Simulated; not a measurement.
Consider SnTe in the rock salt structure (space group Fm-3m, No. 225; a = 6.409 Å). Axes: x, y, z lie along the cube axes.

Calculations: PBE (plane waves to 420 eV, PAW, no spin-orbit coupling), earlier PAW set.

Base values:

* **Shortest interatomic distance**: 3.205 Å

One thing is altered: uniaxial stress, 3 GPa tension along x; all other stress components relax to zero.

Task: What does the calculation give for the energy relative to the base after the change?

Result: The energy grows by 11 meV/atom.

Task: What does the calculation give for the shortest interatomic distance after the change?

Result: The shortest interatomic distance falls by 0.0032 Å, from 3.205 Å to 3.201 Å.

Load acts through the strain it causes; cell and atoms are relaxed under it. Stability under load was not tested beyond the relaxation.

The program is a quantum-chemistry and plane-wave code.
